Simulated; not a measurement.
## CsCl-type RbAu

All values below come from r²SCAN (PAW).

Numerical settings: plane-wave cutoff 500 eV, 14×14×14 k mesh, Fermi–Dirac smearing 0.1 eV, scalar-relativistic PAW data made under PBE.

Cell (relaxed at this level):

```
AuRb
1.0
    4.09702     0.00000     0.00000
    0.00000     4.09702     0.00000
    0.00000     0.00000     4.09702
Rb Au
1 1
Direct
  0.50000   0.50000   0.50000
  0.00000   0.00000   0.00000
```

```json
{
 "band_gap": "0.53 eV (on the SCF k mesh)"
}
```

Measured, for comparison: band gap 2.5 eV (room temperature, not corrected to a static lattice; as tabulated in Setten et al. (2017), arXiv:1709.07349).

Spin–orbit coupling is not included; with these elements it can move the gap by several tenths of an eV or more.

The computed numbers hold no vibrational or temperature effects.

It cost roughly 50 core-seconds of CPU time.
